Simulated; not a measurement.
Starting structure for the (111) surface of silicon, C on one of 1 surface atoms, H on every dangling bond (bottom of the slab: built like the top, H on every dangling bond, free).

```
CELL_PARAMETERS angstrom
      3.86787     0.00000     0.00000
     -1.93394     3.34968     0.00000
      0.00000     0.00000    29.00000
ATOMIC_POSITIONS crystal
  Si 0.00000 0.00000 0.32907
  Si 0.33333 0.66667 0.35630
  Si 0.33333 0.66667 0.43797
  Si 0.66667 0.33333 0.46520
  Si 0.66667 0.33333 0.54687
  Si 0.00000 0.00000 0.57410
  Si 0.00000 0.00000 0.65577
  C  0.33333 0.66667 0.68300
  H  0.00000 0.00000 0.27804
  H  0.33333 0.66667 0.72196
```

Calculation: PBE (plane waves to 420 eV, PAW).

Set-up: 10 atoms, 12.9 Å thick at the start with caps and adatoms (thin: gaps and levels are the slab's own); mesh 9x9x1; 0.025 eV smearing; dipole correction on; 2 atoms held, the rest relaxed; symmetry of the start imposed; no spin (no spin-polarised run to compare, though such a face may carry moments), no spin-orbit, no U. Held atoms (counted from 1): 4, 5.

Question: Which atoms move most when this structure relaxes, how far, and what energy is gained?

Answer: the energy falls by 0.41 eV. In PBE it is, or lies within 0.01 eV a 1x1 cell of, the lowest of the 2 structures of its composition computed so far; subsurface sites and larger cells were not tried. Moves over a fifth of the largest (Å, atoms counted from 1):

```
atom    Δx    Δy     Δz
----  ----  ----  -----
H10   0.00  0.00  -0.33
C8    0.00  0.00  -0.31
```

Path of the relaxation:

```tsv
step	E − E_final (eV)	largest force component (eV/Å)
1	0.408	2.562
2	0.103	1.380
3	0.002	0.270
4	0.000	0.032
5	0.000	0.002
```
